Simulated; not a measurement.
Consider the following.

```yaml
crystal:
  lattice:
    - [0.00000, 2.24907, 2.24907]
    - [2.24907, 0.00000, 2.24907]
    - [2.24907, 2.24907, 0.00000]
  atoms:
    - { symbol: Ga, position: [0.00000, 0.00000, 0.00000] }
    - { symbol: N, position: [0.75000, 0.75000, 0.75000] }
```

All values below come from PBEsol, rigid bands (plane waves, PAW, scalar-relativistic). Cell: cell and atoms relaxed with PBEsol.

Task: What conductivity effective mass do dilute holes have at 300 K?

Result: 0.93 mₑ.

Task: What conductivity effective mass do dilute electrons have at 300 K?

Result: 0.167 mₑ.

Task: And the band gap?

Result: 1.70 eV at this level; semilocal functionals usually fall short of the measured gap.

Rigid bands, one relaxation time for all states, no polarons. Spin-orbit coupling is left out; where it splits the top of the valence band it changes the hole mass and lowers the gap by about a third of the splitting.

GaN (F-43m) is not the form stable at room temperature and pressure; it is a metastable, high-pressure, high- or low-temperature or hypothetical form.
